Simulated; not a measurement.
A geometry from early in the relaxation of NH3 on the 1x1 (101) surface of anatase TiO2 (cut with top plane O), one in a 2x1 cell, started at the site 'top O #2'.

Host crystal: anatase TiO2, with a band gap (PBE, scalar-relativistic without spin-orbit coupling).

```yaml
crystal:
  lattice:
    - [7.59752, 0.00000, 0.00000]
    - [1.89938, 5.20899, 0.00000]
    - [0.00000, 0.00000, 28.50000]
  atoms:
    - { symbol: O, position: [0.14089, 0.43645, 0.33526] }
    - { symbol: O, position: [0.64089, 0.43645, 0.33526] }
    - { symbol: Ti, position: [0.06428, 0.74287, 0.36727] }
    - { symbol: Ti, position: [0.56428, 0.74287, 0.36727] }
    - { symbol: O, position: [0.28898, 0.84409, 0.35911] }
    - { symbol: O, position: [0.78898, 0.84409, 0.35911] }
    - { symbol: O, position: [0.46828, 0.12690, 0.38395] }
    - { symbol: O, position: [0.96828, 0.12690, 0.38395] }
    - { symbol: Ti, position: [0.19890, 0.20438, 0.38398] }
    - { symbol: Ti, position: [0.69890, 0.20438, 0.38398] }
    - { symbol: O, position: [0.11103, 0.55589, 0.41952] }
    - { symbol: O, position: [0.61103, 0.55589, 0.41952] }
    - { symbol: O, position: [0.21927, 0.12291, 0.45736] }
    - { symbol: O, position: [0.71927, 0.12291, 0.45736] }
    - { symbol: Ti, position: [0.13483, 0.45965, 0.48949] }
    - { symbol: Ti, position: [0.63530, 0.45912, 0.48965] }
    - { symbol: O, position: [0.36538, 0.53781, 0.49079] }
    - { symbol: O, position: [0.86514, 0.53936, 0.49102] }
    - { symbol: O, position: [0.04237, 0.82954, 0.50867] }
    - { symbol: O, position: [0.54252, 0.82998, 0.50784] }
    - { symbol: Ti, position: [0.27310, 0.90844, 0.50940] }
    - { symbol: Ti, position: [0.77191, 0.91056, 0.50990] }
    - { symbol: O, position: [0.18843, 0.24449, 0.54171] }
    - { symbol: O, position: [0.68802, 0.24811, 0.54254] }
    - { symbol: O, position: [0.30312, 0.81624, 0.57891] }
    - { symbol: O, position: [0.78717, 0.81813, 0.57940] }
    - { symbol: Ti, position: [0.20831, 0.16618, 0.61303] }
    - { symbol: Ti, position: [0.70809, 0.16362, 0.61581] }
    - { symbol: O, position: [0.44061, 0.24049, 0.61642] }
    - { symbol: O, position: [0.93812, 0.23937, 0.61587] }
    - { symbol: O, position: [0.11576, 0.53317, 0.62690] }
    - { symbol: O, position: [0.61825, 0.52363, 0.64056] }
    - { symbol: Ti, position: [0.34163, 0.62744, 0.63078] }
    - { symbol: Ti, position: [0.84372, 0.62390, 0.63042] }
    - { symbol: O, position: [0.26334, 0.93406, 0.66326] }
    - { symbol: O, position: [0.77031, 0.92745, 0.66434] }
    - { symbol: N, position: [0.12461, 0.52202, 0.72275] }
    - { symbol: H, position: [0.24614, 0.52675, 0.73709] }
    - { symbol: H, position: [0.01596, 0.68793, 0.72981] }
    - { symbol: H, position: [0.09996, 0.36065, 0.73323] }
```

Set-up: 40 atoms, 9.4 Å thick at the start under the adsorbate (thin: gaps and levels are the slab's own); mesh 3x4x1; 0.01 eV smearing; dipole correction on; one frame; no symmetry held; no spin, no spin-orbit, no U, no dispersion correction.

Task: Which of the free atoms feel forces over three tenths of the largest in PBE run with an electronic-structure code, and what are they? Held atoms (counted from 1): 1, 2, 3, 4, 5, 6, 7, 8, 9, 10, 11, 12, 13, 14.

Result: 

| atom | Fx (eV/Å) | Fy | Fz |
|---|---|---|---|
| H39 | 0.14 | -0.31 | 0.16 |
| H38 | -0.19 | 0.05 | 0.27 |
| H40 | 0.05 | 0.21 | 0.20 |
| O31 | -0.06 | 0.24 | 0.02 |
| Ti33 | -0.04 | 0.10 | 0.21 |
| O35 | -0.05 | -0.16 | -0.14 |
| O36 | 0.07 | -0.18 | -0.03 |
| O25 | 0.11 | 0.06 | -0.09 |
| O26 | -0.12 | 0.03 | -0.04 |
| N37 | 0.13 | 0.02 | 0.04 |
| O29 | -0.06 | -0.07 | 0.08 |
| Ti27 | 0.07 | -0.08 | 0.00 |
